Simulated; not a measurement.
## (CsSnBr3)2/(CsGeI3)7 cubic perovskite (001) superlattice on CsSnBr3 (CsSnBr3 and CsGeI3 held in this type, which need not be the stable form; untilted, as the cell's symmetry holds it, where a distortion can lie lower; ending in P4mm with a mean c/a of 1.02, so no longer cubic)

A (001) superlattice of 2 unit cells of CsSnBr3 and 7 of CsGeI3 (both in the cubic perovskite type), in-plane lattice that of CsSnBr3; the cell holds Cs9Br6Sn2I21Ge7 (CsSnBr3 and CsGeI3 held in this type, which need not be the stable form; untilted, as the cell's symmetry holds it, where a distortion can lie lower; ending in P4mm with a mean c/a of 1.02, so no longer cubic).

Computed with PBE (plane waves to 420 eV, PAW). Scalar-relativistic, without spin–orbit coupling; with elements this heavy it can move edges by tenths of an eV. Its k-point mesh 5×5×1, Fermi–Dirac width 0.01 eV.

period: 54.06 Å
in-plane lattice vector: 5.890 Å
strain of bulk CsGeI3 held on this lattice, in plane and along the normal: -1.64 %, then +0.65 %
PBE gap of the superlattice over the mesh and listed points off it: 0.67 eV

```yaml
crystal:
  lattice:
    - [5.89000, 0.00000, 0.00000]
    - [0.00000, 5.89000, 0.00000]
    - [0.00000, 0.00000, 54.06366]
  atoms:
    - { symbol: Cs, position: [0.00000, 0.00000, 0.00044] }
    - { symbol: Br, position: [0.50000, 0.50000, 0.99765] }
    - { symbol: Sn, position: [0.50000, 0.50000, 0.05176] }
    - { symbol: Br, position: [0.50000, 0.00000, 0.05262] }
    - { symbol: Br, position: [0.00000, 0.50000, 0.05262] }
    - { symbol: Cs, position: [0.00000, 0.00000, 0.10691] }
    - { symbol: Br, position: [0.50000, 0.50000, 0.10644] }
    - { symbol: Sn, position: [0.50000, 0.50000, 0.16038] }
    - { symbol: Br, position: [0.50000, 0.00000, 0.15973] }
    - { symbol: Br, position: [0.00000, 0.50000, 0.15973] }
    - { symbol: Cs, position: [0.00000, 0.00000, 0.21651] }
    - { symbol: I, position: [0.50000, 0.50000, 0.21899] }
    - { symbol: Ge, position: [0.50000, 0.50000, 0.27497] }
    - { symbol: I, position: [0.50000, 0.00000, 0.27433] }
    - { symbol: I, position: [0.00000, 0.50000, 0.27433] }
    - { symbol: Cs, position: [0.00000, 0.00000, 0.33048] }
    - { symbol: I, position: [0.50000, 0.50000, 0.33074] }
    - { symbol: Ge, position: [0.50000, 0.50000, 0.38657] }
    - { symbol: I, position: [0.50000, 0.00000, 0.38654] }
    - { symbol: I, position: [0.00000, 0.50000, 0.38654] }
    - { symbol: Cs, position: [0.00000, 0.00000, 0.44243] }
    - { symbol: I, position: [0.50000, 0.50000, 0.44250] }
    - { symbol: Ge, position: [0.50000, 0.50000, 0.49828] }
    - { symbol: I, position: [0.50000, 0.00000, 0.49835] }
    - { symbol: I, position: [0.00000, 0.50000, 0.49835] }
    - { symbol: Cs, position: [0.00000, 0.00000, 0.55420] }
    - { symbol: I, position: [0.50000, 0.50000, 0.55425] }
    - { symbol: Ge, position: [0.50000, 0.50000, 0.61003] }
    - { symbol: I, position: [0.50000, 0.00000, 0.61012] }
    - { symbol: I, position: [0.00000, 0.50000, 0.61012] }
    - { symbol: Cs, position: [0.00000, 0.00000, 0.66597] }
    - { symbol: I, position: [0.50000, 0.50000, 0.66602] }
    - { symbol: Ge, position: [0.50000, 0.50000, 0.72178] }
    - { symbol: I, position: [0.50000, 0.00000, 0.72190] }
    - { symbol: I, position: [0.00000, 0.50000, 0.72190] }
    - { symbol: Cs, position: [0.00000, 0.00000, 0.77775] }
    - { symbol: I, position: [0.50000, 0.50000, 0.77779] }
    - { symbol: Ge, position: [0.50000, 0.50000, 0.83354] }
    - { symbol: I, position: [0.50000, 0.00000, 0.83372] }
    - { symbol: I, position: [0.00000, 0.50000, 0.83372] }
    - { symbol: Cs, position: [0.00000, 0.00000, 0.88951] }
    - { symbol: I, position: [0.50000, 0.50000, 0.88959] }
    - { symbol: Ge, position: [0.50000, 0.50000, 0.94554] }
    - { symbol: I, position: [0.50000, 0.00000, 0.94602] }
    - { symbol: I, position: [0.00000, 0.50000, 0.94602] }
```
